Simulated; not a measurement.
A computed series for Ce: pressure series

Take Ce in the fcc (Cu type) structure (space group Fm-3m, No. 225; a = 4.664 Å) as the base.

Cell and atoms are relaxed at each pressure.

Computed with r2SCAN (plane waves to 500 eV, PAW, no SOC).

Notes on the quantities. enthalpy: H = E + PV relative to the base's energy.

| variant | density | enthalpy |
|---|---|---|
| base | 9.17 g/cm³ | – |
| pressure −2 GPa | (withheld) | -0.32 eV/atom |
| pressure −1 GPa | 8.96 g/cm³ | -0.16 eV/atom |
| pressure 0.3 GPa | 9.23 g/cm³ | +0.05 eV/atom |
| pressure 0.7 GPa | 9.32 g/cm³ | +0.11 eV/atom |
| pressure 1.5 GPa | 9.47 g/cm³ | +0.23 eV/atom |
| pressure 3 GPa | 9.73 g/cm³ | +0.46 eV/atom |
| pressure 5 GPa | 10.05 g/cm³ | +0.75 eV/atom |
| pressure 7.5 GPa | 10.41 g/cm³ | +1.11 eV/atom |
| pressure 10 GPa | 10.74 g/cm³ | +1.45 eV/atom |

**Question.** Some entries are withheld; estimate them.

**Answer.** 
- pressure −2 GPa, density: 8.72 g/cm³

The 4f electrons are in the valence with no U and their state was not checked, so volumes and moments can be off. Load acts through the strain it causes; cell and atoms are relaxed under it. Stability against distortions was not tested. Competing high-pressure phases were not computed. Seeded moments were not kept for the base. The final runs are not spin-polarised.

The program is a quantum-chemistry and plane-wave code.
